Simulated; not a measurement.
Partial pair distribution functions of a relaxed model of amorphous silicon (Si100), broadened by 0.06 Å; density 2.35 g/cm³. These are PBE, scalar-relativistic without spin-orbit coupling (plane waves to 420 eV, PAW) values and carry that method's errors.

A CHGNet melt-quench gave the starting glass, which DFT then relaxed. The hot cell started wider than the set density and was brought back towards it in steps. It is the lowest in DFT energy of 4 quenches. It is a model cell: composition and starting density were chosen by hand, and all elements were melted together. No dispersion term was used. Its density started from a set value of 2.35 and ended at 2.35 g/cm³. The quench (nominally 58 K/ps over its main leg) was far faster than any real one, so the model tends to hold more defects than a real film. A cell of this size samples the disorder only roughly. The volume was held where the preparation left it and the shape relaxed, at a PBE pressure of 1.2 GPa. Stress components on the final sampling reach 1.4 GPa. On a 2×2×2 Γ-centred mesh force components of up to 0.14 eV/Å stay, since the relaxation ran on one k-point at (1/4, 1/4, 1/4).

```csv
r (Å),g Si-Si
2.10,0.00
2.20,0.36
2.30,3.79
2.40,5.38
2.50,1.50
2.60,0.19
2.70,0.04
2.80,0.09
2.90,0.15
3.00,0.24
3.10,0.32
3.20,0.34
3.30,0.60
3.40,0.90
3.50,1.29
3.60,1.69
3.70,1.88
3.80,1.82
3.90,1.69
4.00,1.50
4.10,1.36
4.20,1.12
4.30,0.93
4.40,0.87
4.50,0.80
4.60,0.75
4.70,0.61
4.80,0.55
4.90,0.75
5.00,0.72
5.10,0.70
5.20,0.83
5.30,0.81
5.40,1.01
5.50,1.25
5.60,1.27
5.70,1.29
5.80,1.28
5.90,1.25
6.00,1.19
```

Within 2.68 Å each Si has 4.04 Si neighbours on average.
